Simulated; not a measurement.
H2O on the (0001) surface of corundum (every outer O closed by H; a constructed slab, bottom: 3 O), one in a cell of 20 Å², energies for each. Energies are against H2O(g), without zero-point or thermal terms; each row is named by its start (#2, #3: further inequivalent places of a kind).

Host crystal: corundum, with a band gap (PBE, scalar-relativistic without spin-orbit coupling).

These are PBE with D3(BJ) dispersion (plane waves to 420 eV, PAW) values and carry that method's errors.

Slab: 27 atoms counting the H2O, 8.3 Å thick at the start with caps and adatoms under the adsorbate (thin: gaps and levels are the slab's own); k 5x5x1, smearing 0.01 eV, dipole-corrected; 11 atoms held, the rest relaxed; each run with such symmetry as its start has; no spin, no spin-orbit, no U.

A negative adsorption energy means that the adsorbate is more stable on the surface than in its reference. Starts that drift may end in the same place. Heights count from the host atoms within 0.3 Å of the top one. The nearest host atom is measured from the water's O. "Bonded to" leaves out hydrogen bonds, which hold the water to the surface OH groups in every row (shortest O···O 2.6 to 2.7 Å).

```csv
starting site,E_ads (eV),height (Å),nearest host atom (Å),bonded to,change of the vacuum step (eV),lateral drift (Å)
top H,-0.66,1.40,H 1.95,none within bonding distance,-0.10,1.5
top H #2,-0.66,1.41,H 1.95,none within bonding distance,-0.03,1.2
top H #3,-0.47,1.54,H 1.82,none within bonding distance,1.09,1.7
```
